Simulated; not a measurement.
The starting structures come from a database of crystals and need not be the phases stable at ambient conditions.

 Where the default PAW files enter, the runs use the earlier of the program's two default sets.

Given:

```
GaP
1.0
    3.88603     0.00000     0.00000
   -1.94302     3.36540     0.00000
    1.94301     1.12180     6.43081
Ga P
2 2
Direct
  0.12926   0.56463   0.30611
  0.87074   0.43537   0.69389
  0.88523   0.94261   0.17216
  0.11477   0.05739   0.82784
```

Space group of this cell: R-3m. It is not the zinc-blende phase of GaP: it has Ga–Ga and P–P bonds. The cell is taken as given; by r2SCAN its mean pressure is -2.3 GPa.

All values below come from r2SCAN (plane waves, PAW).

The current runs along the normal of the first two printed vectors; no spin-orbit coupling. Scaled by the factor s: both lengths across the current (ions clamped). Meshes 10×10×10 and 12×12 across the current in all rows.

```tsv
s	mean pressure (GPa)	band gap on the k-mesh (eV)
0.98	0.7	0.96
1.00	-2.3	1.07
1.02	-4.7	?
```

Take the slope of the band gap against ln s from the two given rows, extrapolate to s = 1.02, and say what the run there gives.

Slope = (0.96 − 1.07) / ln 0.98 = 5.44 eV. The line gives 1.07 + (5.44) × ln 1.02 = 1.18 eV. The run gives 1.15 eV, 0.03 eV under the line.
